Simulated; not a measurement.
Start from MoTe$_{2}$ in the 2H-MoS2 type structure (space group P6_3/mmc, No. 194; a = 3.542 Å, c = 14.182 Å; layered, stacked along the Cartesian z axis).

Now apply this change: the layers are restacked (two layers a cell, second turned by 180° and shifted by [0, 0], start P6_3/mmc; shifts [u, v] are in units of the layer's in-plane vectors (at 120° in hexagonal layers), while a₁, a₂ are such vectors taken at 60°) and relaxed. This stacking is the 2H stacking itself, so the relaxed crystal is the same as the starting one.

Levels (PAW): r2SCAN+rVV10 (500 eV, no spin-orbit coupling); HSE06 (420 eV, without spin-orbit coupling).

The geometry is relaxed with r2SCAN+rVV10.

```
Item                     Value
---------------------  -------
r2SCAN+rVV10 band gap  0.87 eV
```

Question: What does HSE06 give at this geometry for the band gap?

Answer: The band gap goes up by 0.32 eV (0.87 eV → 1.19 eV).

Single points use the geometry relaxed with r2SCAN+rVV10. HSE06 gaps are upper bounds (no full band path). Spin-orbit coupling, missing from the scalar runs, can matter with Te. Relaxations started from symmetric cells, and stability against distortions was not tested. No dispersion term is included in some or all runs, though the crystal is layered or molecular.
